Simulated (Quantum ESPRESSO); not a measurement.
Output of a Quantum ESPRESSO run (abridged):

```
     Message from routine setup:
     using ibrav=0 with symmetry is DISCOURAGED, use correct ibrav instead
     G-vector sticks info
     --------------------
     sticks:   dense  smooth     PW     G-vecs:    dense   smooth      PW
     Sum        1893    1893    517               102125   102125   14671

     bravais-lattice index     =            0
     lattice parameter (alat)  =       8.9119  a.u.
     unit-cell volume          =    1163.4774 (a.u.)^3
     number of atoms/cell      =            6
     number of atomic types    =            3
     number of electrons       =        36.00
     number of Kohn-Sham states=           22
     kinetic-energy cutoff     =      75.0000  Ry
     charge density cutoff     =     300.0000  Ry
     scf convergence threshold =      1.0E-11
     mixing beta               =       0.7000
     number of iterations used =            8  plain     mixing
     Exchange-correlation= SLA  PW   NOGX NOGC
                           (   1   4   0   0   0   0   0)

     crystal axes: (cart. coord. in units of alat)
               a(1) = (   1.000000   0.000000   0.000000 )
               a(2) = (   0.000000   1.000000   0.000000 )
               a(3) = (   0.000000   0.000000   1.643766 )

     reciprocal axes: (cart. coord. in units 2 pi/alat)
               b(1) = (  1.000000  0.000000  0.000000 )
               b(2) = (  0.000000  1.000000  0.000000 )
               b(3) = (  0.000000  0.000000  0.608359 )

     ./I.upf
     Pseudo is Norm-conserving + core correction, Zval =  7.0
     Using radial grid of 1174 points,  8 beta functions with:

     ./Ba.upf
     Pseudo is Norm-conserving + core correction, Zval = 10.0
     Using radial grid of 1916 points,  8 beta functions with:

     ./H.upf
     Pseudo is Norm-conserving, Zval =  1.0
     Using radial grid of 1180 points,  3 beta functions with:

     atomic species   valence    mass     pseudopotential
     I                 7.00   126.90450     I ( 1.00)
     Ba               10.00   137.32700     Ba( 1.00)
     H                 1.00     1.00800     H ( 1.00)

     16 Sym. Ops., with inversion, found ( 8 have fractional translation)

   Cartesian axes

     site n.     atom                  positions (alat units)
         1        I      tau(   1) = (   0.5000000   0.0000000   1.0812692  )
         2        I      tau(   2) = (   0.0000000   0.5000000   0.5624967  )
         3        Ba     tau(   3) = (   0.5000000   0.0000000   0.2904534  )
         4        Ba     tau(   4) = (   0.0000000   0.5000000   1.3533125  )
         5        H      tau(   5) = (   0.0000000   0.0000000   0.0000000  )
         6        H      tau(   6) = (   0.5000000   0.5000000   0.0000000  )

     number of k points=    12  Marzari-Vanderbilt smearing, width (Ry)=  0.0073
                       cart. coord. in units 2pi/alat
        k(    1) = (   0.0000000   0.0000000   0.0000000), wk =   0.0266667
        k(    2) = (   0.0000000   0.0000000   0.2027864), wk =   0.0533333
        k(    3) = (   0.0000000   0.2000000   0.0000000), wk =   0.1066667
   [... 9 lines left out ...]

     Dense  grid:   102125 G-vectors     FFT dimensions: (  50,  50,  81)

     Initial potential from superposition of free atoms

     starting charge      35.9715, renormalised to      36.0000

     Self-consistent Calculation

     iteration #  1     ecut=    75.00 Ry     beta= 0.70
     Davidson diagonalization with overlap
     ethr =  1.00E-02,  avg # of iterations =  6.1

     Threshold (ethr) on eigenvalues was too large:
     Diagonalizing with lowered threshold

     Davidson diagonalization with overlap
     ethr =  8.61E-04,  avg # of iterations =  1.4

     total energy              =    -167.12038326 Ry
     estimated scf accuracy    <       0.30336765 Ry

     iteration #  2     ecut=    75.00 Ry     beta= 0.70
     Davidson diagonalization with overlap
     ethr =  8.43E-04,  avg # of iterations =  3.9

     total energy              =    -167.17775245 Ry
     estimated scf accuracy    <       0.20136200 Ry

     iteration #  3     ecut=    75.00 Ry     beta= 0.70
     Davidson diagonalization with overlap
     ethr =  5.59E-04,  avg # of iterations =  3.4

     total energy              =    -167.22905220 Ry
     estimated scf accuracy    <       0.01139252 Ry

   [... 6 blocks of this kind left out ...]

     iteration # 10     ecut=    75.00 Ry     beta= 0.70
     Davidson diagonalization with overlap
     ethr =  3.06E-13,  avg # of iterations =  6.2

     total energy              =    -167.23283691 Ry
     estimated scf accuracy    <          1.6E-11 Ry

     iteration # 11     ecut=    75.00 Ry     beta= 0.70
     Davidson diagonalization with overlap
     ethr =  1.00E-13,  avg # of iterations =  2.9

     End of self-consistent calculation

          k = 0.0000 0.0000 0.0000 ( 12769 PWs)   bands (ev):

   -21.4130 -21.3667  -7.2298  -6.7652  -6.5648  -6.5648  -6.4109  -6.4026
    -6.4026  -6.1807   2.2617   3.3437   3.3437   3.6571   3.9082   4.1434
     4.1434   4.2197   8.1676   8.5827   9.0217   9.0217

          k = 0.0000 0.0000 0.2028 ( 12788 PWs)   bands (ev):

   -21.4123 -21.3675  -7.3007  -6.7377  -6.5601  -6.5601  -6.4917  -6.4075
    -6.4075  -6.0084   2.2642   2.7351   3.3053   3.3053   3.9195   4.1908
     4.1908   5.1023   7.8135   8.9204   9.0712   9.0712

   [... 10 blocks of this kind left out ...]

     the Fermi energy is     6.4151 ev

!    total energy              =    -167.23283691 Ry
     estimated scf accuracy    <          5.4E-13 Ry
     smearing contrib. (-TS)   =       0.00000000 Ry
     internal energy E=F+TS    =    -167.23283691 Ry

     The total energy is F=E-TS. E is the sum of the following terms:
     one-electron contribution =     -10.70140769 Ry
     hartree contribution      =      18.13249561 Ry
     xc contribution           =     -43.57420734 Ry
     ewald contribution        =    -131.08971748 Ry

     convergence has been achieved in  11 iterations

     Forces acting on atoms (cartesian axes, Ry/au):

     atom    1 type  1   force =     0.00000000    0.00000000    0.00285693
     atom    2 type  1   force =     0.00000000    0.00000000   -0.00285693
     atom    3 type  2   force =     0.00000000    0.00000000   -0.00297686
     atom    4 type  2   force =     0.00000000    0.00000000    0.00297686
     atom    5 type  3   force =     0.00000000    0.00000000    0.00000000
     atom    6 type  3   force =     0.00000000    0.00000000    0.00000000

     Total force =     0.005835     Total SCF correction =     0.000002

          total   stress  (Ry/bohr**3)                   (kbar)     P=      -24.82
  -0.00017265   0.00000000   0.00000000          -25.40        0.00        0.00
   0.00000000  -0.00017265   0.00000000            0.00      -25.40        0.00
   0.00000000   0.00000000  -0.00016096            0.00        0.00      -23.68

   JOB DONE.
```

Problem. Write an input that gives this output.

Solution. Other spellings and defaults could give the same log, and not every line can be read from it. The input that was run (DFT, LDA (PW92), plane waves, PseudoDojo standard norm-conserving (LDA) pseudopotentials):

```fortran
&control
 calculation = 'scf'
 outdir = './tmp/'
 pseudo_dir = './'
 tprnfor = .true.
 tstress = .true.
/
&system
 ibrav = 0
 nat = 6
 ntyp = 3
 ecutwfc = 75
 occupations = 'smearing'
 smearing = 'cold'
 degauss = 0.0073499
/
&electrons
 conv_thr = 1.0e-11
/
ATOMIC_SPECIES
I    126.9045  I.upf
Ba   137.3270  Ba.upf
H      1.0080  H.upf
ATOMIC_POSITIONS angstrom
I     2.358000000    0.000000000    5.099265600
I     0.000000000    2.358000000    2.652734400
Ba    2.358000000    0.000000000    1.369778400
Ba    0.000000000    2.358000000    6.382221600
H     0.000000000    0.000000000    0.000000000
H     2.358000000    2.358000000    0.000000000
K_POINTS automatic
5 5 3  0 0 0
CELL_PARAMETERS angstrom
   4.716000000     0.000000000     0.000000000
   0.000000000     4.716000000     0.000000000
   0.000000000     0.000000000     7.752000000
```

The starting cell comes from a database of published, mostly measured structures (it also holds non-ambient and calculated ones), without a prior relaxation at this level.
